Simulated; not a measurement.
# CdSe: response to strain

Start from CdSe in the wurtzite structure (space group P6_3mc, No. 186).

```
CELL_PARAMETERS angstrom
      4.30194     0.00000     0.00000
     -2.15097     3.72559     0.00000
      0.00000     0.00000     7.02103
ATOMIC_POSITIONS crystal
  Cd 0.33333 0.66667 0.00013
  Cd 0.66667 0.33333 0.50013
  Se 0.33333 0.66667 0.37587
  Se 0.66667 0.33333 0.87587
```

Cartesian axes are those of the cell as printed.

Strains are applied to the cell and any free atomic positions relax; under biaxial strain the out-of-plane vector relaxes too.

Computed with PBEsol, spin-orbit coupling left out.

Candidates:
(a) biaxial strain −3.00 %, plane normal [001], relaxed out of plane
(b) biaxial strain −1.20 %, plane normal [001], relaxed out of plane
(c) biaxial strain −2.40 %, plane normal [001], relaxed out of plane
(d) biaxial strain −0.60 %, plane normal [001], relaxed out of plane
(e) biaxial strain −1.80 %, plane normal [001], relaxed out of plane

Notes on the quantities. in-plane stress: mean in-plane stress (compression positive).

### Question
Estimate the in-plane stress of each in GPa, and list them from lowest to highest.

### Answer
(d) biaxial strain −0.60 %, plane normal [001], relaxed out of plane (+0.5 GPa), (b) biaxial strain −1.20 %, plane normal [001], relaxed out of plane (+1.0 GPa), (e) biaxial strain −1.80 %, plane normal [001], relaxed out of plane (+1.5 GPa), (c) biaxial strain −2.40 %, plane normal [001], relaxed out of plane (+2.1 GPa), (a) biaxial strain −3.00 %, plane normal [001], relaxed out of plane (+2.6 GPa)

Whether these cells are dynamically stable was not tested.
